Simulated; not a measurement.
Take CaAlSiH (space group P3m1, No. 156; a = 4.143 Å, c = 4.700 Å; a cell from a computed database, its experimental status unchecked) as the base.

(Cell as relaxed with PBE.)

Levels (PAW): PBE (420 eV, spin-orbit coupling left out); r2SCAN (500 eV, scalar-relativistic without spin-orbit coupling).

Each level relaxes its own structure.

```tsv
base	PBE	r2SCAN
volume per atom	17.46 Å³	17.44 Å³
lattice parameter a	4.143 Å	4.126 Å
band gap	0.36 eV	0.64 eV
```

It is then changed as follows: a hydrostatic pressure of 7.5 GPa.

```csv
quantity,PBE,r2SCAN
lattice parameter a,4.082 Å,4.054 Å
c/a ratio,1.034,1.069
```

PBE's lattice parameter a lies 0.028 Å above r2SCAN's (0.7 %); PBE's c/a ratio lies 0.035 below r2SCAN's. Neither level is exact; r2SCAN is the comparison here, not a measurement.

Load acts through the strain it causes; cell and atoms are relaxed under it. Stability against distortions was not tested. No other phases were tried under pressure.
